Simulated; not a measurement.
Take ZrSe₂ in the CdI2 type structure (space group P-3m1, No. 164; a = 3.6619 Å, c = 5.8419 Å; layered, stacked along the Cartesian z axis) as the base.

Structures relaxed with PBEsol-D3(BJ), spin-orbit coupling left out.

Base:

Simulated powder pattern, Mo Kα, λ = 0.71073 Å (kinematic, ideal powder, no thermal factors, no anomalous dispersion; the 10 strongest lines at most, above 2 %, up to 2θ = 40°):

| 2θ (°) | I/Imax (%) | hkl |
|---|---|---|
| 6.97 | 15 | (001) |
| 14.65 | 100 | (011) |
| 19.04 | 51 | (102) |
| 22.38 | 34 | (110) |
| 24.73 | 15 | (103) |
| 26.86 | 19 | (201) |
| 29.55 | 14 | (022) |
| 35.23 | 16 | (121) |
| 36.27 | 12 | (114) |
| 37.38 | 13 | (212) |

One thing is altered: a negative pressure, −1 GPa.

Where do the lines fall after the change?


Simulated powder pattern, Mo Kα, λ = 0.71073 Å (kinematic, ideal powder, no thermal factors, no anomalous dispersion; the 10 strongest lines at most, above 2 %, up to 2θ = 40°):

```json
[
 {"2θ (°)": "6.90", "d (Å)": "5.909", "I/Imax (%)": "17", "hkl": "(001)"},
 {"2θ (°)": "14.54", "d (Å)": "2.808", "I/Imax (%)": "100", "hkl": "(011)"},
 {"2θ (°)": "18.87", "d (Å)": "2.168", "I/Imax (%)": "51", "hkl": "(102)"},
 {"2θ (°)": "22.24", "d (Å)": "1.842", "I/Imax (%)": "34", "hkl": "(110)"},
 {"2θ (°)": "24.48", "d (Å)": "1.676", "I/Imax (%)": "16", "hkl": "(103)"},
 {"2θ (°)": "26.68", "d (Å)": "1.540", "I/Imax (%)": "19", "hkl": "(201)"},
 {"2θ (°)": "29.32", "d (Å)": "1.404", "I/Imax (%)": "14", "hkl": "(022)"},
 {"2θ (°)": "35.00", "d (Å)": "1.182", "I/Imax (%)": "16", "hkl": "(121)"},
 {"2θ (°)": "35.92", "d (Å)": "1.153", "I/Imax (%)": "13", "hkl": "(114)"},
 {"2θ (°)": "37.11", "d (Å)": "1.117", "I/Imax (%)": "13", "hkl": "(212)"}
]
```

The indices refer to the base's conventional cell; one index is shown for lines that coincide.

Load acts through the strain it causes; cell and atoms are relaxed under it. Whether these cells are dynamically stable was not tested. All final runs are without spin polarisation.
